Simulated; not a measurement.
BeTe in the zinc blende type, held in plane at the (110) lattices named and relaxed along the normal at PBE; compressive side. Left out are strains over 5 %, unequal in-plane strains and gaps under 0.1 eV.

Method: PBE (plane waves to 420 eV, PAW). No spin–orbit coupling; with elements this heavy it can move edges by tenths of an eV.

```tsv
in-plane lattice of	in-plane strain (%)	PBE gap (eV)
CuCl	-4.230	1.25
ZnS	-3.890	withheld
Si	-3.390	1.44
GaP	-2.770	1.58
AlP	-2.740	1.59
```

Q: Fit y = a + b x to the rows shown by least squares, with x the second column and y the third, and predict the withheld row.

A: The fit gives a = 2.211 and b = 0.227, with a root-mean-square miss of 0.001 on the rows shown. At x = -3.890 it predicts 1.33; the run gives 1.33, a miss of 0.00.
